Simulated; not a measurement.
We consider BiOF (P4/nmm, No. 129), described by G0W0@PBEsol (unnamed code hard PAW, contour deformation).

The cell has the measured lattice parameters. Conventional cell: a = 3.7560 Å, b = 3.7560 Å, c = 6.2340 Å, α = 90.00°, β = 90.00°, γ = 90.00°.

The quasiparticle gap at Γ at a fixed k mesh 2×2×2:

| response cutoff | value (eV) |
|---|---|
| 150 eV, 674 empty bands | 5.322 |
| 200 eV, 1038 empty bands | 5.377 |
| 250 eV, 1450 empty bands | 5.405 |
| 300 eV, 1906 empty bands | 5.420 |

Task: Taking the value to converge with the response cutoff E as E^(−3/2), extrapolate from the last two rows.

Result: With y = y∞ + c/w and weights w = 3953 and 5196 for the last two rows, y∞ = (w2 y2 − w1 y1)/(w2 − w1) = (5196 × 5.420 − 3953 × 5.405)/1243 = 5.468 eV, which lies 0.048 beyond the last row. Successive pairs of rows give 5.479, 5.475, 5.468. The limit also hangs on the law assumed, so its last digits aren't firm.

The other settings are not extrapolated, so this is the limit in one setting alone.

The smallest gap on this mesh lies away from Γ. It is 4.51 eV at the 300 eV response cutoff, not extrapolated, and still rising with the cutoff (4.46 eV at 250 eV).

Spin–orbit coupling is not included; with these elements it can move the gap by several tenths of an eV or more.
